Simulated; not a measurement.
System: cubic perovskite RbCaF3 (cubic form, which distorts at low temperature). Method: PBEsol (PAW).

Settings: plane-wave cutoff 520 eV, 8×8×8 k mesh, Fermi–Dirac smearing 0.01 eV, scalar-relativistic PAW data made under PBE.

Energies at three volumes about the minimum:

| V (Å³/atom) | E − E_lowest (meV/atom) |
|---|---|
| 17.115 | 1.19 |
| 17.464 | 0.00 |
| 17.814 | 1.11 |

Problem. Fit a parabola by hand: where is the minimum, what lattice constant follows, and what is the bulk modulus?

Solution. Slopes: (0.00 − 1.19)/(17.464 − 17.115) = -3.410 and (1.11 − 0.00)/(17.814 − 17.464) = 3.171 meV/Å³. Curvature E″ = 2 × (3.171 − (-3.410))/(17.814 − 17.115) = 18.830 meV/Å⁶. From the middle of the first interval, the slope vanishes at V0 = 17.2895 − (-3.410)/18.830 = 17.471 Å³/atom. B = V0 E″ = 17.471 × 18.830 meV/Å³ × 0.1602 GPa per meV/Å³ = 52.7 GPa. With 5 atoms in the cube, a = (5 × 17.471)^(1/3) = 4.437 Å. The full Birch–Murnaghan fit to all volumes gives V0 = 17.464 Å³/atom and B0 = 52.7 GPa.

Note: the relaxation could not lower the start's symmetry, so the cell can be a saddle point above a distorted one.

The program is an electronic-structure code.
